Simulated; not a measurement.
# BaF2: thickness series

The parent structure is BaF$_{2}$ in the fluorite structure (space group Fm-3m, No. 225; a = 6.246 Å). Axes: x, y, z lie along the cube axes.

Free-standing slabs (3 atom(s) a layer) normal to [111] with 15 Å of vacuum; in-plane cell held at bulk.

Calculations: plane-wave PAW DFT at the PBE level (unnamed code 420 eV), no spin-orbit coupling.

Notes on the quantities. excess energy per area of both faces: slab less bulk energy over the cell's area: twice a surface energy. d23: spacing between the second (Ba) and third (F) atomic planes, counted from the surface.

| variant | smallest direct gap | band gap | excess energy per area of both faces | change of the spacing d23 from its bulk value of 0.902 Å | gap character |
|---|---|---|---|---|---|
| base | 6.81 eV | 6.73 eV | – | – | – |
| 1 layer | – | 5.69 eV | – | – | direct at Γ |
| 2 layers | (withheld) | (withheld) | (withheld) | (withheld) | (withheld) |
| 3 layers | 6.17 eV | 6.14 eV | 0.55 J/m² | +1.4 % | indirect, K–Γ (50 % along) → Γ |
| 4 layers | 6.20 eV | 6.17 eV | 0.55 J/m² | +1.6 % | indirect, K–Γ (37 % along) → Γ |
| 5 layers | 6.22 eV | 6.18 eV | 0.55 J/m² | +1.4 % | indirect, K–Γ (37 % along) → Γ |
| 6 layers | 6.23 eV | 6.20 eV | 0.55 J/m² | +1.6 % | indirect, K–Γ (50 % along) → Γ |

Q: Some entries are withheld; estimate them.

A: 
- 2 layers, smallest direct gap: 6.15 eV
- 2 layers, band gap: 6.07 eV
- 2 layers, excess energy per area of both faces: 0.54 J/m²
- 2 layers, change of the spacing d23 from its bulk value of 0.902 Å: +3.7 %
- 2 layers, gap character: indirect, K–Γ (58 % along) → Γ

No phonon test of stability was made. Labels are those of the standard path for the cell's own space group.
